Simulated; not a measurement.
Input and output of a relaxation of the atoms for BaCuSb (P6_3/mmc, lowered to P3m1 by moving one atom; 6 atoms in the cell).

Method of the run: LDA (PW92), default PAW files made with PBE (plane waves).

The change in words: one atom moved by 0.15 angstrom; relax: default → atoms; relax.f_tol: default → 0.2 eV/Å. Reference geometry:
```
BaCuSb
1.0
    4.57711     0.00000     0.00000
   -2.28856     3.96389     0.00000
    0.00000     0.00000     9.58176
Ba Cu Sb
2 2 2
Cartesian
  0.00000   0.00000   4.79088
  0.00000   0.00000   0.00000
  2.28856   1.32130   7.18632
  0.00000   2.64260   2.39544
  0.00000   2.64260   7.18632
  2.28856   1.32130   2.39544
```

Reference input (self-consistent single point, DFT, LDA (PW92), plane waves, default PAW files made with PBE): basis.ecutwfc = 420 eV; kpoints.mp_grid.grid = 8 8 4; hamiltonian.xc = lda; hamiltonian.pseudopotentials = {kind: paw} (the program's default PAW files); scf.occupations.method = gaussian; scf.occupations.width = 0.1 eV. This run's input differs from it in these lines:

```diff
@@ -7,3 +7,3 @@
   atoms:
-    - { symbol: Ba, position_ang: [0.00000000, 0.00000000, 4.79088000] }
+    - { symbol: Ba, position_ang: [0.00000000, 0.00000000, 4.94088245] }
     - { symbol: Ba, position_ang: [0.00000000, 0.00000000, 0.00000000] }
@@ -22,2 +22,4 @@
   occupations: { method: gaussian, width: 0.1 }
+relax:
+  f_tol: 0.2
 output:
```

The program printed (abridged):

```
   [... SCF lines of the steps left out ...]
relax step   1: F+E_penalty+E_count = -37346.36033407 eV  Δ(F+E_penalty+E_count) = +0.000e0 eV  max|allowed force component| = 6.058e-1 eV/Å  Δτ_max = 0.0000 Å  (9 SCF iters, dr2 threshold 1.00e-4 eV, accepted)
relax step   2: F+E_penalty+E_count = -37346.39617761 eV  Δ(F+E_penalty+E_count) = -3.584e-2 eV  max|allowed force component| = 2.537e-1 eV/Å  Δτ_max = 0.1423 Å  (11 SCF iters, accepted)
relax step   3: F+E_penalty+E_count = -37346.40539125 eV  Δ(F+E_penalty+E_count) = -9.214e-3 eV  max|allowed force component| = 6.297e-3 eV/Å  Δτ_max = 0.0524 Å  (9 SCF iters, accepted)
the relaxation is at rest under the 6 symmetry operations that the run kept from its start: a minimum is not shown …
Free energy (F): -37346.405391 eV
Internal energy: -37346.403203 eV  (E = F + TS)
E sigma→0 (E₀):  -37346.404297 eV
Entropy (-TS):   -0.002189 eV (-0.365 meV/atom)
Fermi energy:    9.775498 eV
--- Forces (eV/Å), atoms counted from 1 ---
  atom   1  Ba    -0.00000000     0.00000000     0.00118211
  atom   2  Ba     0.00000000     0.00000000    -0.00629813
  atom   3  Cu    -0.00000000    -0.00000000     0.00249106
  atom   4  Cu     0.00000000     0.00000000     0.00204307
  atom   5  Sb     0.00000000     0.00000000     0.00097291
  atom   6  Sb    -0.00000000    -0.00000000    -0.00039677
   [... lines left out ...]
    - { symbol: Cu, position: [0.6666666666666667, 0.33333333333333326, 0.7524769153446765] }
    - { symbol: Cu, position: [0.3333333333333333, 0.6666666666666665, 0.25251389251612344] }
    - { symbol: Sb, position: [0.3333333333333333, 0.6666666666666665, 0.7526072682925095] }
    - { symbol: Sb, position: [0.6666666666666667, 0.33333333333333326, 0.252648074020539] }
```

The run converged. 

Summary of the result:
- Free energy E − TS (on the zero of these files) = -37346.4054 eV
- Fermi level (on the code's own zero) = 9.78 eV
- Pressure = -3.31 GPa
- Largest force (vector length) = 0.006 eV/Å
- Relaxation steps = 3

The starting cell comes from a database of computed structures (which also holds hypothetical and non-ambient phases and stackings), without a prior relaxation at this level. Its lattice was rescaled by up to half a per cent. For this run, on top of that: one atom moved by 0.15 angstrom. Spin polarisation is off. The relaxation keeps the symmetry of its start, so its end need not be a minimum. The program's pressure includes its estimate of the finite-basis (Pulay) stress. The run gives no clean gap (levels at the Fermi energy touch, overlap or are partly filled at this smearing), which alone does not show that the compound is a metal.

Cost on one core of a shared machine: roughly 40 s.

Keys are those of the program.
